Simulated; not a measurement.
**Solutes and vacancies in fcc Cu**

Formation energies count from pure Cu and from bcc Ta; bcc W; fcc Au; fcc Pt; hcp Os; hcp Re. The vacancy alone costs 1.11 eV. A pair binds by E_b = E_f(vacancy) + E_f(solute) − E_f(pair), positive where they attract.

All values below come from PBE, PAW (plane waves to 420 eV). Neutral supercells at the host's relaxed lattice constants (Cu 32 sites, 6×6×6 shifted k-points), energies extrapolated to zero smearing, cell size and k-points not converged, no vibrational terms, no spin–orbit coupling. The defect cells aren't spin-polarised.

```json
[
 {"solute": "Ta", "E_f, solute on a site (eV)": "1.09", "moment (μB)": "not spin-polarised", "vacancy": "2.57 Å away", "E_f, pair (eV)": "2.15"},
 {"solute": "W", "E_f, solute on a site (eV)": "2.04", "moment (μB)": "not spin-polarised", "vacancy": "2.57 Å away", "E_f, pair (eV)": "3.23"},
 {"solute": "Re", "E_f, solute on a site (eV)": "1.86", "moment (μB)": "not spin-polarised", "vacancy": "2.57 Å away", "E_f, pair (eV)": "3.13"},
 {"solute": "Os", "E_f, solute on a site (eV)": "1.50", "moment (μB)": "not spin-polarised", "vacancy": "2.57 Å away", "E_f, pair (eV)": "2.75"},
 {"solute": "Pt", "E_f, solute on a site (eV)": "-0.48", "moment (μB)": "not spin-polarised", "vacancy": "2.57 Å away", "E_f, pair (eV)": "0.56"},
 {"solute": "Au", "E_f, solute on a site (eV)": "0.03", "moment (μB)": "not spin-polarised", "vacancy": "2.57 Å away", "E_f, pair (eV)": "0.96"}
]
```

Problem. Work out the binding energies. Which solutes hold a vacancy, and which push it away?

Solution. Ta 1.11 + (1.09) − 2.15 = 0.05; W 1.11 + (2.04) − 3.23 = -0.08; Re 1.11 + (1.86) − 3.13 = -0.16; Os 1.11 + (1.50) − 2.75 = -0.14; Pt 1.11 + (-0.48) − 0.56 = 0.07; Au 1.11 + (0.03) − 0.96 = 0.18 (eV). Bound by over 0.05 eV: Au, Pt; repelled by over 0.05 eV: Re, Os, W.

Problem. Take all 12 neighbouring sites as alike. By what factor does 1 at.% of Au raise the equilibrium number of vacancies at 573 K?

Solution. Sites away from solutes keep their share, 1 − 12c, and the 12c sites beside one gain exp(E_b/kT): 1 − 0.12 + 0.12 × exp(0.18/0.0494) = 5.5.
